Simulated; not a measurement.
Step 2 of the relaxation of Sn on the Si site in 4H silicon carbide, charge 0: positions (Å) and forces (eV/Å). Computed with PBE, PAW (plane waves to 420 eV). 2×2×2 shifted k-points, no spin polarisation. The relaxation began from host sites, with small random moves. Other starts of this defect can end lower.

```
96
Lattice="9.2823 0.0000 0.0000 0.0000 10.7182 0.0000 0.0000 0.0000 10.1293" Properties=species:S:1:pos:R:3:forces:R:3 pbc="T T T"
Si     0.0015    -0.0493     5.1238    0.1445    1.0257   -0.3950
Si    -0.0098    -0.0269    10.1193    0.2350   -0.3504   -0.5928
Sn    -0.0032     1.7972     2.5654    0.1316   -0.4082   -0.8500
Si    -0.0015     3.5784     7.6083   -0.0438    0.0555    0.0694
Si     1.5530     0.8835     7.6113   -0.0637    0.0706    0.0862
Si     1.5502     2.6964     5.1288    0.4139   -0.2319   -0.1737
Si     1.5993     2.7060    10.1055   -0.7487   -0.1742   -0.0507
Si     1.5822     4.4799     2.5168    0.1545    0.4167    0.3316
C     -0.0007    -0.1732     1.8191    0.1499   -0.2836    0.6410
C     -0.0010    -0.0138     6.9959    0.0508   -0.2031    0.0428
C      0.0162     1.8058     4.5995   -0.6128   -0.5529    1.6244
C     -0.0270     3.5898     9.5011    0.7227   -0.3461    0.0801
C      1.5437     0.8769     9.5170    0.1376    0.3792   -0.0452
C      1.6848     2.7752     1.8531    0.5767   -0.2742   -0.6141
C      1.5520     2.6838     7.0156    0.1610    0.0488   -0.2110
C      1.5659     4.4598     4.4389   -0.4490    0.0336   -0.1467
Si    -0.0101     5.3501     5.0561    0.5531    0.1790    0.1459
Si     0.0024     5.3598    10.1217   -0.0686    0.0019    0.0966
Si     0.0056     7.1369     2.5318    0.0706   -0.2775   -0.1731
Si     0.0061     8.9124     7.5964   -0.0838   -0.0208    0.1183
Si     1.5486     6.2426     7.5859    0.0450    0.1140   -0.0223
Si     1.5567     8.0306     5.0576   -0.1356    0.0443    0.0480
Si     1.5554     8.0168    10.1143   -0.1212    0.0685   -0.0586
Si     1.5657     9.7676     2.4993   -0.1744    0.2996    0.3905
C      0.0221     5.3359     1.8942   -0.2851    0.4513    0.0617
C      0.0040     5.3578     6.9541   -0.1332    0.0006    0.0084
C     -0.0026     7.1419     4.4334    0.1048   -0.0074   -0.0225
C      0.0019     8.8939     9.4865    0.0397    0.2428   -0.0458
C      1.5477     6.2380     9.4861    0.1467    0.0128    0.0448
C      1.5619     8.0003     1.8763    0.0964   -0.0253    0.2611
C      1.5518     8.0346     6.9497   -0.0361   -0.1397    0.0501
C      1.5576     9.8240     4.4497   -0.3550   -0.2710   -0.6231
Si     3.0796     0.0113     5.0510    0.3990   -0.3360    0.3817
Si     3.1021    -0.0090    10.1102   -0.0449   -0.0111    0.1273
Si     3.1304     1.8031     2.5068   -0.1203   -0.0717    0.4949
Si     3.1124     3.5789     7.5901   -0.0625    0.0375    0.1252
Si     4.6452     0.8953     7.5870   -0.0579   -0.0915   -0.0237
Si     4.6441     2.6726     5.0561   -0.1945    0.0101    0.1572
Si     4.6527     2.6805    10.1130   -0.0556    0.0759    0.0811
Si     4.6497     4.4714     2.5265   -0.0341   -0.0127   -0.0397
C      3.1033    -0.0071     1.8875   -0.4423    0.3017   -0.1253
C      3.0898    -0.0005     6.9567    0.0874    0.0211    0.0418
C      3.0952     1.7674     4.4615   -0.2125    0.7452   -0.6879
C      3.1221     3.5888     9.4819    0.1002    0.0325   -0.0960
C      4.6511     0.8941     9.4886   -0.0750   -0.0445    0.0671
C      4.6547     2.6968     1.8807   -0.3144   -0.2692    0.0943
C      4.6466     2.6769     6.9552   -0.0195    0.0844   -0.1159
C      4.6479     4.4624     4.4337   -0.1228   -0.0329   -0.1062
Si     3.0904     5.3484     5.0517    0.2652    0.2589    0.1728
Si     3.1073     5.3689    10.1200   -0.0034   -0.0338   -0.0045
Si     3.1097     7.1466     2.5347   -0.0218   -0.1310   -0.2464
Si     3.0921     8.9295     7.5837    0.0198    0.0651    0.0585
Si     4.6380     6.2616     7.5823    0.0321    0.0109    0.1827
Si     4.6324     8.0542     5.0542    0.1074   -0.0651    0.1545
Si     4.6435     8.0406    10.1168   -0.0001   -0.0110    0.0926
Si     4.6167     9.8342     2.5216    0.6047   -0.2097    0.1897
C      3.1168     5.3766     1.8869    0.0575    0.0727    0.1282
C      3.1001     5.3627     6.9523   -0.0431   -0.0790   -0.0844
C      3.0967     7.1439     4.4327    0.0390   -0.0814   -0.0467
C      3.0962     8.9171     9.4864   -0.0203    0.1694    0.0369
C      4.6500     6.2618     9.4915   -0.0894   -0.0196   -0.0696
C      4.6373     8.0516     1.8875    0.0210    0.0585    0.0891
C      4.6387     8.0460     6.9569    0.0687   -0.0119   -0.0974
C      4.6396     9.8359     4.4354   -0.0512   -0.0332   -0.1730
Si     6.1957     0.0063     5.0536   -0.2350   -0.0321    0.1381
Si     6.1919    -0.0036    10.1371    0.0033    0.0892   -0.3211
Si     6.1309     1.7649     2.5278    0.8372    0.8125   -0.2353
Si     6.1755     3.5892     7.5881    0.0759   -0.1560    0.2643
Si     7.7357     0.8836     7.6110   -0.0772    0.1141   -0.1262
Si     7.7068     2.7207     5.1106    0.3703   -0.9253   -0.0847
Si     7.7004     2.7044    10.0855    0.2382   -0.3885    0.4401
Si     7.7063     4.5272     2.5182    0.2411   -1.1080    0.0648
C      6.1718     0.0083     1.8824    0.3317   -0.5772    0.4885
C      6.1910     0.0042     6.9531    0.0626   -0.1082    0.0332
C      6.1742     1.7830     4.4321    0.4030    0.1929    0.0066
C      6.1764     3.5902     9.4874   -0.2227    0.0562   -0.3315
C      7.7439     0.8773     9.5018   -0.2611    0.3595    0.1027
C      7.6075     2.7437     1.8307   -1.0305    0.7298    0.0542
C      7.7292     2.6848     6.9978   -0.2048    0.0701   -0.1111
C      7.7482     4.4657     4.4530   -0.6489    0.3811   -0.5264
Si     6.1714     5.3706     5.0665    0.3443   -0.0958    0.0028
Si     6.1861     5.3657    10.1244    0.0352    0.0346   -0.0973
Si     6.1737     7.1568     2.5298    0.0469   -0.1328   -0.0937
Si     6.1890     8.9350     7.5938   -0.0575    0.0513   -0.0005
Si     7.7366     6.2562     7.5955    0.0015   -0.1691   -0.0179
Si     7.7336     8.0210     5.0642   -0.0500    0.4412   -0.0994
Si     7.7312     8.0304    10.1165    0.1060   -0.0138    0.1765
Si     7.7421     9.7806     2.5436   -0.4147    0.0060   -0.6941
C      6.1791     5.3771     1.8881   -0.2557    0.3870    0.1148
C      6.1821     5.3664     6.9633    0.0729    0.0821   -0.1732
C      6.1802     7.1525     4.4374   -0.0357   -0.0314   -0.1257
C      6.1898     8.9344     9.5038    0.0037   -0.0155   -0.1365
C      7.7365     6.2537     9.4977   -0.0581   -0.1031   -0.0293
C      7.7351     7.9953     1.8904   -0.2187    0.3330    0.1353
C      7.7302     8.0337     6.9581    0.0840    0.0775   -0.0496
C      7.7386     9.8460     4.4232    0.0734   -0.6387    0.3971
```

The cell's energy here lies 0.41 eV above the relaxed end, reached after 4 steps.
